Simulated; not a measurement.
Output of an unnamed-code run (abridged):

```
WARN basis.ecutwfc = 420 eV, the default
basis.fft_grid_basis auto: the FFT boxes are laid along the combinations [[1, 0, 1], [0, 1, 1], [0, 0, 1]] of the cell's own vectors, 4.178, 4.178 and 5.988 Å …
Pseudopotentials: kind: paw
Pseudopotential: La, paw, valence charge 11
Pseudopotential: Al, paw, valence charge 3
Pseudopotential: Cu, paw, valence charge 19
Crystal: 5 atoms, lattice volume = 90.923 Å³
Basis set: ecut = 420 eV, 1717 PW (Γ), FFT grids on a1+a3, a2+a3, a3
Bands: 25, of which v1, the nominal top of the filled ones, is band 20 counted from 1 (19 counted from 0)
Symmetry: 8 space group operations
Space group: I4mm (ITA 107), of the structure as read, at distance tolerance 4.5e-5 Å
k-points: 59 of 512 (time reversal used)
PAW frozen core: La, regenerated for the run's functional, and the local potential with it
PAW frozen core: Al, regenerated for the run's functional, and the local potential with it
PAW frozen core: Cu, regenerated for the run's functional, and the local potential with it
Initial density: superposition of atomic densities (chi_scale 0.1, normalization cell, long waves kept (reshape's long-wave potential 0.00 eV rms))
Initial wavefunctions: pseudopotential atomic-orbital guess
Eigensolver: davidson
Functional: x = slater, c = lda
SCF iter   1: F=—  HF=-14195.565872 eV  |F-HF|=—  |Δ(HF+E_count)|=         —  Δρ=9.86e-1  dr2=8.97e2  ethr=3.10e-3  ⟨swp⟩=6.3  Hψ=14298  notcnv=0
all-band conjugate gradients solve this SCF's bands
automatic band count: the SCF goes on with 30 bands, as 25 were too few: the levels above may hold too much charge
preconditioner: auto → Kerker (q_TF=auto, 2.369 Å⁻¹)
SCF iter   2: F=—  HF=-14174.462477 eV  |F-HF|=—  |Δ(HF+E_count)|=    2.11e1  Δρ=7.66e-2  dr2=8.00e0  ethr=3.10e-3  ⟨swp⟩=4.0  Hψ=6018  notcnv=0
SCF iter   3: F=—  HF=-14173.755686 eV  |F-HF|=—  |Δ(HF+E_count)|=   7.07e-1  Δρ=7.14e-2  dr2=6.18e0  ethr=3.10e-3  ⟨swp⟩=2.0  Hψ=4016  notcnv=0
SCF iter   4: F=—  HF=-14173.520842 eV  |F-HF|=—  |Δ(HF+E_count)|=   2.35e-1  Δρ=4.80e-2  dr2=2.89e0  ethr=3.10e-3  ⟨swp⟩=2.1  Hψ=2930  notcnv=0
SCF iter   5: F=—  HF=-14173.114931 eV  |F-HF|=—  |Δ(HF+E_count)|=   4.06e-1  Δρ=1.96e-2  dr2=3.53e-1  ethr=3.10e-3  ⟨swp⟩=3.6  Hψ=3605  notcnv=0
SCF iter   6: F=—  HF=-14173.136847 eV  |F-HF|=—  |Δ(HF+E_count)|=   2.19e-2  Δρ=1.74e-2  dr2=3.42e-1  ethr=9.05e-4  ⟨swp⟩=2.1  Hψ=2435  notcnv=0
SCF iter   7: F=—  HF=-14173.093642 eV  |F-HF|=—  |Δ(HF+E_count)|=   4.32e-2  Δρ=1.13e-2  dr2=1.43e-1  ethr=8.77e-4  ⟨swp⟩=2.4  Hψ=2394  notcnv=0
SCF iter   8: F=—  HF=-14173.065472 eV  |F-HF|=—  |Δ(HF+E_count)|=   2.82e-2  Δρ=3.47e-3  dr2=1.28e-2  ethr=3.67e-4  ⟨swp⟩=3.6  Hψ=3339  notcnv=0
SCF iter   9: F=—  HF=-14173.062632 eV  |F-HF|=—  |Δ(HF+E_count)|=   2.84e-3  Δρ=3.96e-4  dr2=1.34e-4  ethr=3.29e-5  ⟨swp⟩=2.2  Hψ=3682  notcnv=0
SCF iter  10: F=—  HF=-14173.062618 eV  |F-HF|=—  |Δ(HF+E_count)|=   1.46e-5  Δρ=1.58e-4  dr2=2.51e-5  ethr=3.43e-7  ⟨swp⟩=2.2  Hψ=2580  notcnv=0
SCF iter  11: F=—  HF=-14173.062607 eV  |F-HF|=—  |Δ(HF+E_count)|=   1.05e-5  Δρ=4.78e-5  dr2=1.77e-6  ethr=6.45e-8  ⟨swp⟩=2.3  Hψ=2187  notcnv=0
SCF iter  12: F=-14173.062607 eV  HF=-14173.062607 eV  |F-HF|=2.79e-8  |Δ(HF+E_count)|=   3.00e-7  Δρ=6.56e-6  dr2=2.84e-8  ethr=2.56e-10  ⟨swp⟩=4.8  Hψ=8182  notcnv=0
SCF 1 converged in 12 iterations: F = -14173.062607 eV  dr2 = 2.84e-8
SCF converged after 12 iterations
Free energy (F): -14173.062607 eV
Harris-Foulkes:  -14173.062607 eV  (|F-HF|=2.79e-8)
Internal energy: -14173.018971 eV  (E = F + TS)
E sigma→0 (E₀):  -14173.040789 eV
Entropy (-TS):   -0.043636 eV (-8.727 meV/atom)
Fermi energy:    10.384962 eV
--- Per-component energies (eV) ---
  E_band       = -483.203871
  E_kinetic    = 523.527408
  E_local      = -6988.375751  (includes V_loc(G=0)·N_el)
  E_nonlocal   = 1010.795631
  E_hartree    = 3061.602710
  E_xc         = -326.708806
  E_vxc        = -327.361118  (∫ρ·V_xc dr)
  E_paw        = -8322.249749  (= ΣΔE_a)
  E_vpaw       = -825.011099  (= ΣTr[D̂ρ^β])
  E_aug_tail   = 0.000897  (compensation charges beyond the density's cutoff)
  E_ewald      = -3132.549948
  E_core_change = 0.938637  (= ΣΔE_core)
  E_smearing   = -0.043636  (= −TS)
  E_closure    = -0.000000  (closes the sum)
  Σ components = -14173.062607   (vs F -14173.062607, Δ=0.00e0)
--- Forces (eV/Å), atoms counted from 1 ---
  atom   1  La     0.00000000     0.00000000     0.02074402
  atom   2  Al     0.00000000    -0.00000000     0.18155968
  atom   3  Al    -0.00000000     0.00000000    -0.07293678
  atom   4  Al     0.00000000    -0.00000000    -0.07293678
  atom   5  Cu    -0.00000000     0.00000000    -0.05643808
  max |Σ_I F_I| component: 7.94e-6 eV/Å
--- Stress (GPa, compression-positive) ---
        2.813278      -0.000000       0.000000
       -0.000000       2.813278      -0.000000
        0.000000      -0.000000       2.344686
  P = ⅓ Tr σ = 2.6571 GPa (26.571 kbar)
  The stress holds the Pulay correction. Without it, at fixed plane waves, as pw.x and ABINIT print it: P = 2.6284 GPa
--- Band table (eV; the first three rows and the last of 59) ---
  k-point 0: bands = ["-102.1863", "-60.0134", "-59.9710", "-59.9710", "-21.7028", "-5.5893", "-5.3049", "-5.3049", "1.1643", "5.9383", "6.1545", "6.4468", "6.4468", "6.8002", "6.9832", "7.4687", "8.8489", "8.8489", "9.3456", "11.1540", "11.8180", [...]
  k-point 1: bands = ["-102.1863", "-60.0134", "-59.9710", "-59.9710", "-21.6966", "-5.5741", "-5.3736", "-5.3540", "1.4775", "5.9606", "6.0102", "6.2667", "6.4513", "6.7829", "7.1678", "7.3023", "8.0243", "9.2863", "9.7472", "10.4991", "11.6905", [...]
  k-point 2: bands = ["-102.1863", "-60.0133", "-59.9710", "-59.9710", "-21.6817", "-5.5420", "-5.5073", "-5.4697", "2.3129", "5.5072", "5.7987", "6.2227", "6.5733", "6.6902", "6.9858", "7.4416", "7.4704", "9.1097", "9.4700", "9.6589", "12.2834", [...]
  k-point 58: bands = ["-102.1863", "-60.0134", "-59.9710", "-59.9710", "-21.7019", "-5.6786", "-5.3092", "-5.3092", "2.1760", "4.0322", "6.0509", "6.3915", "6.5119", "6.5119", "6.8080", "9.1666", "9.2120", "9.2120", "10.5717", "11.4196", "11.5663", [...]
```

The structure:

```
CELL_PARAMETERS angstrom
     -2.08921     2.08921     5.20777
      2.08921    -2.08921     5.20777
      2.08921     2.08921    -5.20777
ATOMIC_POSITIONS crystal
  La 0.99719 0.99719 0.00000
  Al 0.40289 0.40289 0.00000
  Al 0.24655 0.74655 0.50000
  Al 0.74655 0.24655 0.50000
  Cu 0.63082 0.63082 0.00000
```

Problem. Reconstruct the input of this run.

Solution. Other spellings and defaults could give the same log, and not every line can be read from it. The input that was run (DFT, LDA (PW92), plane waves, PAW files made with PBE):

Unnamed-code input:
```yaml
# LaAl3Cu
crystal:
  lattice:
    - [-2.089209, 2.089209, 5.207770]
    - [2.089209, -2.089209, 5.207770]
    - [2.089209, 2.089209, -5.207770]
  atoms:
    - { symbol: La, position: [0.997190, 0.997190, 0.000000] }
    - { symbol: Al, position: [0.402890, 0.402890, 0.000000] }
    - { symbol: Al, position: [0.246550, 0.746550, 0.500000] }
    - { symbol: Al, position: [0.746550, 0.246550, 0.500000] }
    - { symbol: Cu, position: [0.630820, 0.630820, 0.000000] }
kpoints:
  mp_grid: { grid: [8, 8, 8] }
hamiltonian:
  xc: lda
  pseudopotentials: { paw: { folder: ./paw }, kind: paw }
scf:
  occupations: { method: fermi_dirac, width: 0.0073 Ry }
output:
  forces: true
  eigenvalues: true
  stress: true
```

The starting cell comes from a database of computed structures (which also holds hypothetical and non-ambient phases and stackings), without a prior relaxation at this level. Its lattice was rescaled by a random factor within 2.5 % of one. Spin polarisation is off. The unnamed code's pressure includes its estimate of the finite-basis (Pulay) stress.

The unnamed code is a quantum-chemistry and plane-wave program.
